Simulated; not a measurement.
**N on the (111) surface of silicon (2x2 Si adatom at T4; a constructed slab, bottom: 4 H on 4 bottom sites), one in a cell of 52 Å², started at the site 'over Si at depth 1.3 Å'**

All values below come from r2SCAN, at the PBE geometry and the start's symmetry (plane waves to 500 eV, PAW).

Slab: 38 atoms, 12.9 Å thick at the start with caps and adatoms under the adsorbate (thin: gaps and levels are the slab's own); k 3x3x1, smearing 0.01 eV, dipole-corrected; single point; on the structure that PBE left under its start's symmetry; spin-polarised, ending with about 1.0 μB a cell; orders that need a larger cell were not tried, no spin-orbit, no U, no dispersion correction. The program's check for a lower electronic state was not made. At the end it is bonded to 2 Si. In PBE it is, or lies within 0.03 eV of, the lowest of the starts that converged; the order may differ at this level.

- adsorption energy against ½ N2(g) at the same level: -0.50 eV
- gap of the slab on its k-mesh: 0.76 eV
- highest filled level below the top vacuum level: 5.33 eV
- change of the step from the bottom to the top vacuum level, against the clean slab: 0.28 eV
- height of the binding atom over the mean of the host atoms within 0.3 Å of the top one: 0.240 Å
- magnetic moment of the cell: 1.00 μB
- nearest host atoms of the binding atom: Si at 1.67 Å, Si at 1.71 Å, Si at 3.11 Å
- caution: the clean host was not checked against rearrangement in a larger or rattled cell
- note: in the relaxation the adsorbate left its starting site by 0.6 Å
- cost: about 14 core-minutes (a rough figure)

A negative adsorption energy means that the adsorbate is more stable on the surface than in its reference.
